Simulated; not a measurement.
Structure of amorphous silicon nitride (Si₃₀N₄₀) (periodic cell):

```xyz
70
Lattice="9.4973 -0.0865 -0.1581 -0.0865 9.4541 0.1759 -0.1581 0.1759 9.4203" Properties=species:S:1:pos:R:3 pbc="T T T"
Si     8.5571     7.2871     1.6262
Si     5.1984     7.6549     4.7901
Si     1.5609     6.8912     3.0839
Si     7.6549     5.1718     6.2272
Si     4.4795     1.9273     1.2657
Si     0.9921     2.1554     5.3376
Si     2.4040     9.1556     0.9498
Si     0.8868     6.7905     6.0386
Si     5.6423     6.9054     7.8337
Si     7.7047     0.4668     4.8220
Si     3.3279     2.9754     6.5535
Si     8.1725     7.2664     4.0333
Si     0.5602     4.1133     7.6361
Si     7.8834     2.1251     6.7844
Si     3.5625     6.9959     0.4317
Si     4.6316     0.4056     8.3448
Si     1.1783     5.2074     0.7972
Si     3.7455     4.7916     8.9499
Si     0.4458     9.4093     7.5589
Si     6.4746     5.2553     3.4776
Si     1.8010     2.4537     0.7718
Si     3.5593     0.9188     3.5159
Si     9.0892     0.8427     0.3847
Si     6.4632     2.3382     3.8108
Si     8.8036     2.7059     2.8575
Si     8.7604     6.6092     8.1967
Si     4.6377     5.2081     5.5083
Si     7.3502     9.1282     8.6398
Si     1.9006     4.5645     4.1060
Si     2.9109     9.4765     5.9689
N      9.2140     0.9923     5.9344
N      0.5771     5.8708     7.4874
N      3.4459     3.2090     0.6431
N      1.8781     6.2652     4.7223
N      1.5585     8.4522     6.5764
N      2.4376     5.8689     9.4095
N      8.7332     6.2867     5.2955
N      4.9364     1.9113     3.0387
N      1.0595     0.7383     9.1722
N      3.3561     8.7649     9.1932
N      8.6635     8.2816     7.7791
N      0.2116     2.0689     1.6872
N      3.7405     1.1603     6.9451
N      5.8316     8.6552     8.0867
N      7.4212     6.4733     2.6815
N      5.4066     1.2278     0.1104
N      0.7707     3.8854     9.3154
N      6.6976     1.7195     5.5637
N      8.4662     3.7180     6.8136
N      2.9060     1.0421     1.8143
N      1.5702     2.9867     6.7679
N      3.3774     3.9863     4.9770
N      8.1015     8.8040     0.8687
N      1.5074     5.2049     2.5070
N      7.1914     6.0619     7.6685
N      7.8858     1.3215     3.3619
N      6.3564     4.6869     5.2193
N      4.9741     6.1686     3.8424
N      0.0720     7.8208     3.1736
N      2.2804     1.2006     4.6932
N      9.3111     6.2349     0.4525
N      0.5592     3.3418     4.1764
N      4.8041     6.8123     6.3053
N      4.1675     4.2180     7.3799
N      7.9445     1.3418     8.3364
N      3.9901     8.9522     4.6516
N      7.2132     3.6888     2.9571
N      2.5351     7.6760     1.8576
N      6.9469     8.3618     4.7156
N      4.8110     6.2504     9.2398
```

These are PBE, scalar-relativistic without spin-orbit coupling (plane waves to 420 eV, PAW) values and carry that method's errors.

A CHGNet melt-quench gave the starting glass, which DFT then relaxed. N atoms were pushed apart under 1.9 Å during the dynamics, to hinder bonds among them. The hot cell started wider than the set density and was brought back towards it in steps. It is the lowest in DFT energy of 2 quenches. It is a model cell: composition and starting density were chosen by hand, and all elements were melted together. No dispersion term was used. Its density started from a set value of 2.76 and ended at 2.76 g/cm³. The simulated quench (nominally 150 K/ps over its main leg) is rapid and tends to freeze in more defects than a deposited or slowly cooled glass has. One small periodic cell is one sample of the glass; other quenches scatter about these values. The volume was held where the preparation left it and the shape relaxed, at a PBE pressure of -5.1 GPa (tension). Stress components on the final sampling reach 5.1 GPa.

Bonds are counted up to Si-Si 2.60 Å, Si-N 2.34 Å, N-N 1.70 Å. Two cations that share two anions don't count as bonded, nor two that share one unless they lie closer than Si-Si 2.38 Å.

Question: Give the coordination numbers, mean bond lengths and angles.

Answer: 
Mean coordination of Si by anions: 4.07 (28 with 4, 2 with 5)
Mean coordination of N: 3.05 (1 with 2, 36 with 3, 3 with 4)
Mean Si-N bond: 1.790 Å (spread 0.085 Å, 122 counted)
Bond angle at Si: mean 109.1°, spread 16.0°
Bond angle at N: mean 114.6°, spread 17.3°

Question: Which atoms depart from the most common coordination of their element?

Answer: Si21 has 5 (N47 1.76 Å, N33 1.81 Å, N42 1.87 Å, N50 2.07 Å, N39 2.23 Å); Si27 has 5 (N63 1.80 Å, N57 1.82 Å, N52 1.83 Å, N58 1.95 Å, N64 2.17 Å); N31 has 4 (Si6 1.83 Å, Si19 1.90 Å, Si14 1.94 Å, Si10 1.95 Å); N39 has 4 (Si23 1.84 Å, Si7 1.85 Å, Si19 2.02 Å, Si21 2.23 Å); N46 has 2 (Si5 1.64 Å, Si16 1.67 Å); N50 has 4 (Si7 1.75 Å, Si22 1.83 Å, Si5 1.89 Å, Si21 2.07 Å).

Question: List the pairs of like atoms that count as bonded by the rules above.

Answer: There are none by these rules.
